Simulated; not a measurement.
Seebeck coefficient (μV/K, mean over directions) of p-type TiPbO₃ (P4mm) against carrier density, PBEsol with spin-orbit coupling, rigid bands. Computed gap 1.68 eV; densities at which minority carriers matter at this gap, or further valleys turn the trend, are left out. Conductivity mass 0.54 mₑ (harmonic mean over directions), N_v = 2.3e19 cm⁻³ at 300 K.

| hole density | 300 K | 500 K |
|---|---|---|
| 1e16 cm⁻³ | 877 | (withheld) |
| 1e17 cm⁻³ | (withheld) | 745 |
| 1e18 cm⁻³ | 481 | 546 |
| 3e18 cm⁻³ | 387 | 452 |
| 1e19 cm⁻³ | 285 | 349 |
| 3e19 cm⁻³ | 197 | 258 |
| 1e20 cm⁻³ | 113 | 165 |
| 3e20 cm⁻³ | 60 | 96 |
| 1e21 cm⁻³ | 29 | (withheld) |

Problem. Some entries are withheld; supply them.

Solution. 
- 1e16 cm⁻³, 500 K: 943
- 1e17 cm⁻³, 300 K: 679
- 1e21 cm⁻³, 500 K: 50

Rigid bands with a gap fixed in temperature, one relaxation time for all states, no polarons or phonon drag, and whether or not such doping can be reached.
